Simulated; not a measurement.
The band gap in a series of structures.

Cell A: GeO2 (rutile, P4₂/mnm), 6 atoms in the cell, k-point mesh 12×8×8 on the run's own vectors.
```cif
data_Ge2O4
_chemical_formula_sum 'Ge2 O4'
_space_group_name_H-M_alt 'P 1'
_space_group_IT_number 1
_cell_length_a 2.90548
_cell_length_b 4.48803
_cell_length_c 4.48803
_cell_angle_alpha 90.000
_cell_angle_beta 90.000
_cell_angle_gamma 90.000
loop_
_space_group_symop_operation_xyz
  'x, y, z'
loop_
_atom_site_label
_atom_site_type_symbol
_atom_site_fract_x
_atom_site_fract_y
_atom_site_fract_z
_atom_site_occupancy
Ge1 Ge 0.50000 0.50000 0.50000 1
Ge2 Ge 0.00000 0.00000 0.00000 1
O1 O 0.00000 0.69287 0.69287 1
O2 O 0.00000 0.30713 0.30713 1
O3 O 0.50000 0.80713 0.19287 1
O4 O 0.50000 0.19287 0.80713 1
```

Cell B: GeO2 (quartz type, P3₁21), 9 atoms in the cell, k-point mesh 12×12×6 on the run's own vectors.
```
GeO2
1.0
    5.09186     0.00000     0.00000
   -2.54593     4.40968     0.00000
    0.00000     0.00000     5.76844
Ge O
3 6
Direct
  0.54445   0.54445   0.00000
  0.45555   0.00000   0.33333
  0.00000   0.45555   0.66667
  0.29834   0.39721   0.75800
  0.60279   0.90114   0.09133
  0.09886   0.70166   0.42467
  0.39721   0.29834   0.24200
  0.90114   0.60279   0.90867
  0.70166   0.09886   0.57533
```

Computed with an electronic-structure code (plane waves, PAW), its PAW set soft_1, cutoff 420 eV, 500 eV for r2SCAN. The structures are at rest with PBE; other levels are single points on them. HSE06 runs on coarser k-point meshes, which give the PBE gaps of the finer ones within 0.03 eV. Neutral cells; Fermi-Dirac smearing of at most 0.05 eV in the solids, energies taken to zero width. The lattices are those relaxed with PBE, so at other levels the solids can be strained, which adds to the spread. The structures are the rest points that the relaxations reached, not proven lowest. The runs are scalar-relativistic, without spin-orbit coupling. A dispersion term ran beside these levels; it doesn't touch the electrons. Gaps are highest filled to lowest empty Kohn-Sham level on the run's k-point mesh, states of defects and surfaces included; edges off the mesh make the true gap smaller, and under 0.08 eV counts as none; a gap is called direct where the least direct separation is within 0.02 eV of it.

**Question.** Give the band gap (eV) at the level PBE, cell by cell.

**Answer.** 
```csv
cell,PBE
A,1.22 (direct)
B,3.21 (indirect)
```

With PBE the value of B exceeds that of A by 1.99 eV.

**Question.** And at the other levels?

**Answer.** 
```csv
cell,r2SCAN,HSE06
A,1.89 (direct),3.08
B,3.83 (indirect),5.07
```

With r2SCAN the value of B exceeds that of A by 1.94 eV. With HSE06 the value of B exceeds that of A by 1.99 eV.

The program is a first-principles code.
